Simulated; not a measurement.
# MoSe2 (1×1) on TaS2 (1×1), started at antiparallel, no shift (TaS2 trigonal-prismatic (1H); MoSe2 trigonal-prismatic (1H); facing atoms over hollows or bridges; layers strained to one cell)

Calculation: PBE+D3(BJ) (plane waves to 420 eV, PAW). No spin–orbit coupling; the runs are not spin-polarised. Its k-point mesh 15×15×1, Fermi–Dirac width 0.05 eV. A dipole correction is on.

* **gap between facing atomic planes**: 2.95 Å
* **step of the vacuum level across the stack (top less bottom)**: -0.63 eV
* **in-plane strain of MoSe2 against the same sheet relaxed alone**: +0.9 %
* **interaction energy of the frozen layers**: -33.9 meV/Å²
* **interaction energy without the D3 term at this geometry**: +4.2 meV/Å²
* **work functions of the lower and upper faces**: 5.95 and 5.31 eV
* **electron and hole barriers of MoSe2, by shifting the isolated sheet's edges rigidly with the potential inside it**: 1.44 and 0.02 eV
* **work function of the free TaS2 face**: 5.90 eV
* **electron barrier by the Schottky–Mott rule, from the layers frozen as in the stack**: 2.04 eV

```xyz
6
Lattice="3.3128 0.0000 0.0000 -1.6564 2.8690 0.0000 0.0000 0.0000 27.5800" Properties=species:S:1:pos:R:3 pbc="T T T"
S      1.6564     0.9563     9.0828
Ta     0.0000     1.9127    10.6503
S      1.6564     0.9563    12.2134
Se     0.0000     1.9127    15.1678
Mo     1.6564     0.9563    16.8308
Se     0.0000     1.9127    18.4949
```
